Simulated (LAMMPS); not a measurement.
One boundary with several potentials: a symmetric tilt boundary about [001] in Ni (fcc), boundary plane (510) of one grain on (5-10) of the other, Σ13.

Potentials compared:
- EAM-type CuNi.eam.alloy: classical force field (static), pair style eam/alloy, file CuNi.eam.alloy (LAMMPS); Onat and Durukanoglu, J Phys Cond Matt, 26, 035404 (2014)
- EAM-type Ni.adp: classical force field (static), pair style adp, file Ni.adp (LAMMPS); Mishin et al, Acta Mater, 53, 4029 (2005)
- EAM-type smf7: classical force field (static), pair style eam, the elements' _smf7.eam files (smf7) (LAMMPS); Foiles, Phys Rev B 32, 7685 (1985)
- EAM-type universal-3 set of Foiles, Baskes and Daw: classical force field (static), pair style eam, the elements' _u3.eam files (universal-3 set of Foiles, Baskes and Daw) (LAMMPS); Foiles et al, Phys Rev B, 33, 7983 (1986)
- MEAM MoCoNiVFeAlCr_2nn.meam: classical force field (static), pair style meam, file MoCoNiVFeAlCr_2nn.meam (LAMMPS); Wang, J., Kwon, H., Kim, H.S. et al. A neural network model for high entropy alloy design. npj Comput Mater 9, 60 (2023).
- MEAM Ni.meam: classical force field (static), pair style meam, file Ni.meam (LAMMPS)
- MEAM library.meam-Ni: classical force field (static), pair style meam, file library.meam (library.meam-Ni) (LAMMPS); Baskes, Phys Rev B, 46, 2727-2742 (1992)
- SNAP Ni_Zuo_JPCA2020.quadratic.snap: machine-learned potential (static), pair style snap, file Ni_Zuo_JPCA2020.quadratic.snap (LAMMPS); Y. Zuo, C. Chen, X, Li, Z. Deng, Y. Chen, J. Behler, G. Csányi, A. V. Shapeev, A. P. Thompson, M. A. Wood, S. P. Ong, "Performance and Cost Assessment of Machine Learning Interatomic Potentials" J. Phys. Chem. A 124, 4, 731-745 (2020)

| potential | energy | excess volume | lattice constant |
|---|---|---|---|
| EAM-type CuNi.eam.alloy | 1.20 J/m² | 0.28 Å | 3.520 Å |
| EAM-type Ni.adp | 1.33 J/m² | 0.16 Å | 3.520 Å |
| EAM-type smf7 | 1.37 J/m² | 0.27 Å | 3.520 Å |
| EAM-type universal-3 set of Foiles, Baskes and Daw | 1.30 J/m² | 0.28 Å | 3.520 Å |
| MEAM MoCoNiVFeAlCr_2nn.meam | 1.45 J/m² | 0.28 Å | 3.521 Å |
| MEAM Ni.meam | 1.77 J/m² | 0.39 Å | 3.520 Å |
| MEAM library.meam-Ni | 1.80 J/m² | 0.51 Å | 3.520 Å |
| SNAP Ni_Zuo_JPCA2020.quadratic.snap | 1.34 J/m² | 0.21 Å | 3.521 Å |

Caution: the potential MEAM library.meam-Ni is a first-neighbour MEAM set with a 4 Å cutoff, used here without a parameter file and away from the static properties it was fitted to.

Caution (rows MEAM Ni.meam and MEAM library.meam-Ni): the lowest energy was reached by only one start, so a lower structure may have been missed.
